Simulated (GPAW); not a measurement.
# Several settings converged on the (110) slab of Nb (cut from a parent of space group no. 229; 3 atoms in the cell)

```
CELL_PARAMETERS angstrom
      2.87217     0.00000     0.00000
     -3.82956     2.70791     0.00000
      0.00000     0.00000    18.69019
ATOMIC_POSITIONS crystal
  Nb 0.00000 0.00000 0.37453
  Nb 0.00000 0.50000 0.50000
  Nb 0.00000 0.00000 0.62547
```

Base method: PBE, GPAW PAW datasets PBE (gpaw-data 1.0.1) (plane waves; GPAW).

Base settings: mode = pw; ecut = 550 eV; xc = PBE; kpts = 9 9 1; mesh shift (steps) = 0 0 0; occupations.name = fermi-dirac; occupations.width = 0.1 eV; nbands = -9; symmetry.symmorphic = false; symmetry.tolerance = 0.0005.

The count of work is k-points × plane waves × bands × iterations; it is no time. Core times come from one kind of shared machine, to one figure; runs under 30 s give none.

**The vacuum**

The mesh stays at the base's, so the ladder's end is converged at best in this setting alone.

Only quantities that move along the ladder and can be compared are tabulated.

| vacuum between outermost atoms (Å) | free energy less the last step's (meV/atom) | largest difference of a force vector from the last step's (eV/Å) | count of work / last |
|---|---|---|---|
| 3.0 | -434.36 | 0.398 | 0.34 |
| 4.0 | -208.16 | 0.685 | 0.34 |
| 5.0 | -67.35 | 0.254 | 0.40 |
| 7.0 | -6.03 | 0.020 | 0.56 |
| 10.0 | -0.26 | 0.001 | 0.54 |
| 14.0 | -0.01 | 0.003 | 0.72 |
| 20.0 | 0.00 | 0.000 | 1.0 |

Smallest vacuum between outermost atoms (Å) that holds the free energy within 5 meV/atom of the last step, with all finer ones: 10.0; the step before is off by 6.0 meV/atom.

Smallest vacuum between outermost atoms (Å) that holds the forces within 0.01 eV/Å of the last step, with all finer ones: 10.0; the step before is off by 0.020 eV/Å.

**The k-point mesh**

Only quantities that move along the ladder and can be compared are tabulated.

| kpts | free energy less the last step's (meV/atom) | largest difference of a force vector from the last step's (eV/Å) | count of work / last |
|---|---|---|---|
| 4 4 1 | 67.68 | 0.055 | 0.15 |
| 6 6 1 | -2.45 | 0.045 | 0.23 |
| 8 8 1 | -1.27 | 0.016 | 0.39 |
| 9 9 1 | 1.42 | 0.001 | 0.42 |
| 10 10 1 | 1.46 | 0.011 | 0.54 |
| 14 14 1 | 0.00 | 0.000 | 1.0 |

Coarsest kpts that holds the forces within 0.02 eV/Å: not settled: the last two steps still differ by 0.011 eV/Å, over half the tolerance, so the ladder does not show it.

Coarsest kpts that holds the free energy within 5 meV/atom of the last step, with all finer ones: 6 6 1, at 0.23 of the last step's count of work; the step before is off by 68 meV/atom.

**The depth of the slab**

On a (110) slab of Nb (cut from a parent of space group no. 229; 1 atoms in the cell), and deeper slabs.

Surface energy = (E_slab − N e_bulk)/2A, with e_bulk from the bulk crystal on its finest mesh (560 k-points); errors per atom of slab and bulk, whose meshes differ, grow with N.

The mesh stays at the base's, so the ladder's end is converged at best in this setting alone.

Only quantities that move along the ladder and can be compared are tabulated.

| atoms | unrelaxed surface energy (J/m²) | count of work / last | core time / last (rough) |
|---|---|---|---|
| 1 | 2.656 | 0.079 | 0.07 |
| 3 | 2.175 | 0.25 | 0.3 |
| 5 | 2.171 | 0.57 | 0.5 |
| 7 | 2.158 | 1.0 | 1 |

Smallest size that holds the unrelaxed surface energy within 0.1 J/m² of the last step, with all finer ones: 3, at 0.25 of the last step's count of work and about 0.3 of the last step's time; the step before is off by 0.50 J/m².

On the base run: the starting cell has typed, rounded lattice constants, without a prior relaxation at this level. The slab is cut from that crystal, and its faces are unrelaxed. Its lattice was rescaled by up to half a per cent. Spin polarisation is off.

Left out of this page: 1 run of the series failed or unconverged.
